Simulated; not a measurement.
Input:

End structure of the (01-12) surface of corundum in its 1x1 cell (cut with top plane 2 O, bottom plane 2 O):

```
CELL_PARAMETERS angstrom
      4.80875     0.00000     0.00000
      0.00000     5.18160     0.00000
      0.00000     0.00000    28.50000
ATOMIC_POSITIONS crystal
  O  0.66121 0.85316 0.34045
  O  0.83879 0.35316 0.34045
  Al 0.52978 0.17852 0.35498
  Al 0.97022 0.67852 0.35498
  O  0.30391 0.46648 0.37285
  O  0.19609 0.96648 0.37285
  Al 0.49610 0.74747 0.40016
  Al 0.00390 0.24747 0.40016
  O  0.65437 0.10379 0.41619
  O  0.84563 0.60379 0.41619
  O  0.15549 0.26503 0.46146
  O  0.34451 0.76503 0.46146
  Al 0.99943 0.61482 0.47534
  Al 0.50057 0.11482 0.47534
  O  0.80505 0.89595 0.50000
  O  0.69495 0.39595 0.50000
  Al 0.99943 0.17708 0.52466
  Al 0.50057 0.67708 0.52466
  O  0.15549 0.52687 0.53854
  O  0.34451 0.02687 0.53854
  O  0.65437 0.68811 0.58381
  O  0.84563 0.18811 0.58381
  Al 0.49610 0.04443 0.59984
  Al 0.00390 0.54443 0.59984
  O  0.30391 0.32542 0.62715
  O  0.19609 0.82542 0.62715
  Al 0.52978 0.61338 0.64502
  Al 0.97022 0.11338 0.64502
  O  0.66121 0.93874 0.65955
  O  0.83879 0.43874 0.65955
```

Slab: 30 atoms, Al12O18, 9.2 Å thick at the start (thin: gaps and levels are the slab's own); k 4x4x1, smearing 0.025 eV, dipole-corrected; all atoms relaxed; symmetry of the start imposed; no spin, no spin-orbit, no U.

### Question
What is the computed gap of the slab on its k-mesh (PBE)?

### Answer
4.02 eV

### Question
What highest filled level below the top vacuum level does PBE give?

### Answer
6.28 eV
